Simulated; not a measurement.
The starting structures come from a database of crystals and need not be the phases stable at ambient conditions.

## Evanescent states of Ca₂H₆Os (Fm-3m, not sure to be the ambient phase, 9 atoms a cell, 10.5 Å³ an atom) along the normal of (111)

Level of theory: r2SCAN (plane waves, PAW).

No gap correction and no spin-orbit coupling.

Energies count from the valence-band top; κ is the least over a 12×12 mesh across the current.

```json
[
 {"E (eV)": "0.07", "κ (1/Å)": "0.304", "where": "off Γ"},
 {"E (eV)": "0.23", "κ (1/Å)": "0.423", "where": "off Γ"},
 {"E (eV)": "0.38", "κ (1/Å)": "0.445", "where": "Γ"},
 {"E (eV)": "0.53", "κ (1/Å)": "0.448", "where": "Γ"},
 {"E (eV)": "0.68", "κ (1/Å)": "0.449", "where": "Γ"},
 {"E (eV)": "0.82", "κ (1/Å)": "(withheld)", "where": "Γ"},
 {"E (eV)": "0.97", "κ (1/Å)": "(withheld)", "where": "Γ"},
 {"E (eV)": "1.12", "κ (1/Å)": "(withheld)", "where": "Γ"},
 {"E (eV)": "1.27", "κ (1/Å)": "0.449", "where": "Γ"},
 {"E (eV)": "1.43", "κ (1/Å)": "(withheld)", "where": "off Γ"},
 {"E (eV)": "1.57", "κ (1/Å)": "(withheld)", "where": "off Γ"},
 {"E (eV)": "1.73", "κ (1/Å)": "(withheld)", "where": "off Γ"},
 {"E (eV)": "1.88", "κ (1/Å)": "(withheld)", "where": "off Γ"},
 {"E (eV)": "2.02", "κ (1/Å)": "(withheld)", "where": "off Γ"},
 {"E (eV)": "2.17", "κ (1/Å)": "(withheld)", "where": "off Γ"},
 {"E (eV)": "2.33", "κ (1/Å)": "(withheld)", "where": "off Γ"},
 {"E (eV)": "2.48", "κ (1/Å)": "0.303", "where": "off Γ"},
 {"E (eV)": "2.62", "κ (1/Å)": "0.270", "where": "off Γ"},
 {"E (eV)": "2.77", "κ (1/Å)": "0.229", "where": "off Γ"},
 {"E (eV)": "2.92", "κ (1/Å)": "0.171", "where": "off Γ"},
 {"E (eV)": "3.08", "κ (1/Å)": "0.054", "where": "off Γ"}
]
```

Q: What belongs in the gaps?

A: 
- 0.82, κ (1/Å): 0.450
- 0.97, κ (1/Å): 0.450
- 1.12, κ (1/Å): 0.450
- 1.43, κ (1/Å): 0.436
- 1.57, κ (1/Å): 0.422
- 1.73, κ (1/Å): 0.407
- 1.88, κ (1/Å): 0.391
- 2.02, κ (1/Å): 0.373
- 2.17, κ (1/Å): 0.353
- 2.33, κ (1/Å): 0.330
